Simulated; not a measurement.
Consider the energy change from cell B to cell A (net 1 H added, other atoms rearranged, in a slab cell with 16 atoms a plane). Reaction: cell B + H (atom) → cell A. A negative value means that the right-hand side lies lower.

Cell A: a layer of MoSe2 (P6₃/mmc), 50 atoms, hexagonal cell of 13.11 Å (148.8 Å²), symmetry Cm within 0.02 Å, 6.8 Å thick under 15 Å of vacuum, in-plane vectors held at the crystal's; planes from bottom to top: Se16 | Mo16 | Se15 | Se | H2, its two faces unlike (dipole correction applied); Se missing from the crystal's sites; added, foreign or displaced atoms, above the top plane: H2Se with no bond to the solid, its Se 4.39 Å from the nearest Mo; spin state with PBE: run without spin, k-point mesh 2×2×1.
```xyz
50
Lattice="13.1086 0.0000 0.0000 -6.5543 11.3524 0.0000 0.0000 0.0000 21.9395" Properties=species:S:1:pos:R:3 pbc="T T T"
Mo     0.0085     0.0124     9.5715
Se     1.6876     1.0366    11.2081
Se     1.6232     0.9658     7.8580
Mo    -1.6232     2.8393     9.5763
Se     0.1079     3.7830    11.2094
Se     0.0089     3.7608     7.8613
Mo    -3.2771     5.6691     9.5657
Se    -1.6121     6.6088    11.2217
Se    -1.6353     6.6198     7.8883
Mo     8.1867     8.5183     9.5635
Se    -3.2771     9.4905    11.2213
Se    -3.2771     9.4649     7.8871
Mo     3.2771     0.0401     9.5347
Se     4.8667     1.0366    11.2081
Se     4.9311     0.9658     7.8580
Mo     1.7189     2.8828     9.4805
Se     3.2771     3.7844     7.7490
Mo     0.0358     5.6582     9.5350
Se     1.6955     6.5350    11.2081
Se     1.6633     6.6271     7.8574
Mo    -1.6324     8.5183     9.5635
Se    -0.0016     9.4594    11.2471
Se     0.0094     9.4661     7.8970
Mo     6.5458     0.0124     9.5715
Se     8.1798     0.9518    11.2589
Se     8.1954     0.9466     7.9086
Mo     4.8354     2.8828     9.4805
Se     6.4463     3.7830    11.2094
Se     6.5454     3.7608     7.8613
Mo     3.2771     5.5870     9.4794
Se     4.8588     6.5350    11.2081
Se     4.8910     6.6271     7.8574
Mo     1.6454     8.5018     9.5712
Se     3.2771     9.4463    11.2572
Se     3.2771     9.4649     7.9068
Mo     9.8314     0.0011     9.5884
Se    11.4831     0.9518    11.2589
Se    11.4674     0.9466     7.9086
Mo     8.1775     2.8393     9.5763
Se     9.8314     3.7871    11.2506
Se     9.8314     3.7720     7.9016
Mo     6.5185     5.6582     9.5350
Se     8.1663     6.6088    11.2217
Se     8.1896     6.6198     7.8883
Mo     4.9089     8.5018     9.5712
Se     6.5559     9.4594    11.2471
Se     6.5449     9.4661     7.8970
Se     3.2771     3.7979    13.4875
H      4.3259     3.7656    14.5323
H      2.2284     3.7656    14.5323
```

Cell B: a layer of MoSe2 (P6₃/mmc), 49 atoms, hexagonal cell of 13.11 Å (148.8 Å²), symmetry P3m1 within 0.02 Å, 5.0 Å thick under 16 Å of vacuum, in-plane vectors held at the crystal's; planes from bottom to top: Se16 | Mo16 | Se16 | H; added, foreign or displaced atoms, above the top plane: H bound to 1 Se at 1.60 Å; spin state with PBE: net moment 1.0 μB a cell, k-point mesh 2×2×1.
```yaml
crystal:
  lattice:
    - [13.10857, 0.00000, 0.00000]
    - [-6.55429, 11.35236, 0.00000]
    - [0.00000, 0.00000, 20.59222]
  atoms:
    - { symbol: Mo, position: [0.99906, 0.99951, 0.46504] }
    - { symbol: Se, position: [0.16514, 0.08152, 0.54699] }
    - { symbol: Se, position: [0.16693, 0.08431, 0.38405] }
    - { symbol: Mo, position: [0.99906, 0.24956, 0.46504] }
    - { symbol: Se, position: [0.16514, 0.33361, 0.54699] }
    - { symbol: Se, position: [0.16693, 0.33262, 0.38405] }
    - { symbol: Mo, position: [0.99998, 0.49997, 0.46490] }
    - { symbol: Se, position: [0.16658, 0.58342, 0.54639] }
    - { symbol: Se, position: [0.16691, 0.58309, 0.38356] }
    - { symbol: Mo, position: [0.99998, 0.75002, 0.46490] }
    - { symbol: Se, position: [0.16658, 0.83317, 0.54639] }
    - { symbol: Se, position: [0.16691, 0.83383, 0.38356] }
    - { symbol: Mo, position: [0.25010, 0.00021, 0.46519] }
    - { symbol: Se, position: [0.41639, 0.08152, 0.54699] }
    - { symbol: Se, position: [0.41738, 0.08431, 0.38405] }
    - { symbol: Mo, position: [0.25073, 0.25037, 0.46583] }
    - { symbol: Se, position: [0.41667, 0.33333, 0.54619] }
    - { symbol: Se, position: [0.41667, 0.33333, 0.38366] }
    - { symbol: Mo, position: [0.25010, 0.49990, 0.46519] }
    - { symbol: Se, position: [0.41639, 0.58486, 0.54699] }
    - { symbol: Se, position: [0.41738, 0.58307, 0.38405] }
    - { symbol: Mo, position: [0.25003, 0.75002, 0.46490] }
    - { symbol: Se, position: [0.41639, 0.83319, 0.54658] }
    - { symbol: Se, position: [0.41666, 0.83333, 0.38337] }
    - { symbol: Mo, position: [0.50044, 0.99951, 0.46504] }
    - { symbol: Se, position: [0.66693, 0.08307, 0.54653] }
    - { symbol: Se, position: [0.66672, 0.08328, 0.38346] }
    - { symbol: Mo, position: [0.49963, 0.25037, 0.46583] }
    - { symbol: Se, position: [0.66848, 0.33361, 0.54699] }
    - { symbol: Se, position: [0.66569, 0.33262, 0.38405] }
    - { symbol: Mo, position: [0.49963, 0.49927, 0.46583] }
    - { symbol: Se, position: [0.66848, 0.58486, 0.54699] }
    - { symbol: Se, position: [0.66569, 0.58307, 0.38405] }
    - { symbol: Mo, position: [0.50044, 0.75094, 0.46504] }
    - { symbol: Se, position: [0.66693, 0.83386, 0.54653] }
    - { symbol: Se, position: [0.66672, 0.83344, 0.38346] }
    - { symbol: Mo, position: [0.75000, 0.00000, 0.46493] }
    - { symbol: Se, position: [0.91614, 0.08307, 0.54653] }
    - { symbol: Se, position: [0.91656, 0.08328, 0.38346] }
    - { symbol: Mo, position: [0.75049, 0.24956, 0.46504] }
    - { symbol: Se, position: [0.91681, 0.33361, 0.54658] }
    - { symbol: Se, position: [0.91667, 0.33334, 0.38337] }
    - { symbol: Mo, position: [0.74979, 0.49990, 0.46519] }
    - { symbol: Se, position: [0.91683, 0.58342, 0.54639] }
    - { symbol: Se, position: [0.91617, 0.58309, 0.38356] }
    - { symbol: Mo, position: [0.75049, 0.75094, 0.46504] }
    - { symbol: Se, position: [0.91681, 0.83319, 0.54658] }
    - { symbol: Se, position: [0.91667, 0.83333, 0.38337] }
    - { symbol: H, position: [0.41667, 0.33333, 0.62409] }
```

Reference: an isolated H atom (doublet) in a box of 11 × 11 × 12 Å.

All numbers come from an electronic-structure code, plane waves with PAW, the program's default PAW set, cutoff 420 eV. The structures are at rest with PBE+D3(BJ), within the held lattices; other levels are single points on them. Neutral cells; Fermi-Dirac smearing of at most 0.05 eV in the solids, energies taken to zero width. The lattices are those relaxed with PBE+D3(BJ), so at other levels the solids can be strained, which adds to the spread. Larger cells are relaxed from a start prepared with the learned potential CHGNet till forces fall under 0.03 eV/Å, which some starts already meet. A dispersion term (D3(BJ), or D4 for r2SCAN) was computed beside these levels and is taken off wherever the name lacks it. Space groups of crystals are read within 0.01 Å. Nuclei at rest; no vibrational terms. The structures are the rest points that the relaxations reached, not proven lowest. No Hubbard U is applied. Spin states are those reached from the starting moments, not proven ground states. Values are for these cell sizes. Cell A has symmetry Cm within 0.02 Å and got no random move, so less symmetric positions, which may lie lower, weren't tried. Cell B has symmetry P3m1 within 0.02 Å and got no random move, so less symmetric positions, which may lie lower, weren't tried.

Task: Predict the value from PBE.

Result: -1.79 eV, for cell B + H (atom) → cell A.

Task: What do the other levels give, and how wide is the spread?

Result: 
```csv
Method,value (eV),less PBE
PBE+D3(BJ),-1.46,0.33
```

The levels shown span 0.33 eV, from PBE (-1.79) to PBE+D3(BJ) (-1.46).
